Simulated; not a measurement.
Data:

```yaml
crystal:
  lattice:
    - [4.51682, 0.00000, 0.00000]
    - [2.25841, 3.91168, 0.00000]
    - [2.25841, -1.30389, 3.92607]
  atoms:
    - { symbol: Te, position: [0.49187, 0.75406, 0.26219] }
    - { symbol: Cd, position: [0.00813, 0.99594, 0.98781] }
```

No spin polarisation.

Computed with PBE, scalar-relativistic without spin-orbit coupling. k-mesh 9×9×9 (Γ-centred); smearing 0.05 eV (Fermi–Dirac).

Problem. Predict the pressure and electron mass.

Solution. The pressure (mean of the normal stresses, compression positive) is 1.63 GPa and the electron mass is 0.061 mₑ out of plane, 0.058 mₑ in plane (at Γ).

Spin-orbit coupling, missing from the scalar runs, can matter with Te. The levels and masses belong to the bands next to the band gap. The cells carry an imposed strain or load. Effective masses come from finite differences of ±0.01 Å⁻¹. Stability against distortions was not tested. The cell was made from CdTe in the zinc blende structure (space group F-43m, No. 216) by this change: biaxial strain −3.48 %, plane normal [111], relaxed out of plane.
